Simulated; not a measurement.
**ZnSnP2, pressure series**

Consider ZnSnP2 in the chalcopyrite structure (space group I-42d, No. 122).

```xyz
8
Lattice="-2.8256 2.8256 5.6636 2.8256 -2.8256 5.6636 2.8256 2.8256 -5.6636" Properties=species:S:1:pos:R:3 pbc="T T T"
Zn     0.0000     2.8256     2.8318
Zn     0.0000     0.0000     0.0000
Sn     2.8256     0.0000     2.8318
Sn     0.0000     0.0000     5.6636
P      1.4128     1.2901    -1.4159
P      1.4128     1.5355     4.2477
P      1.5355    -1.4128     7.0795
P      1.2901     4.2384     1.4159
```

Cell and atoms are relaxed at each pressure.

Computed with r2SCAN/PAW, no spin-orbit coupling, earlier PAW set.

Notes on the quantities. enthalpy: H = E + PV relative to the base's energy.

| change | band gap | enthalpy | width of the top valence band | shortest interatomic distance |
|---|---|---|---|---|
| base | 1.24 eV | – | 1.45 eV | 2.380 Å |
| pressure −2 GPa | 1.09 eV | -0.29 eV/atom | 1.37 eV | 2.407 Å |
| pressure −1 GPa | 1.17 eV | -0.14 eV/atom | 1.41 eV | 2.393 Å |
| pressure 1.8 GPa | 1.36 eV | +0.25 eV/atom | 1.51 eV | 2.359 Å |
| pressure 4.2 GPa | 1.47 eV | +0.58 eV/atom | 1.59 eV | 2.334 Å |
| pressure 9 GPa | 1.37 eV | +1.21 eV/atom | 1.73 eV | 2.292 Å |
| pressure 18 GPa | 1.19 eV | +2.32 eV/atom | 1.96 eV | 2.232 Å |
| pressure 45 GPa | 0.72 eV | +5.30 eV/atom | 2.49 eV | 2.117 Å |
| pressure 60 GPa | 0.48 eV | +6.81 eV/atom | 2.72 eV | 2.074 Å |

Load acts through the strain it causes; cell and atoms are relaxed under it. Stability against distortions was not tested. No other phases were tried under pressure.
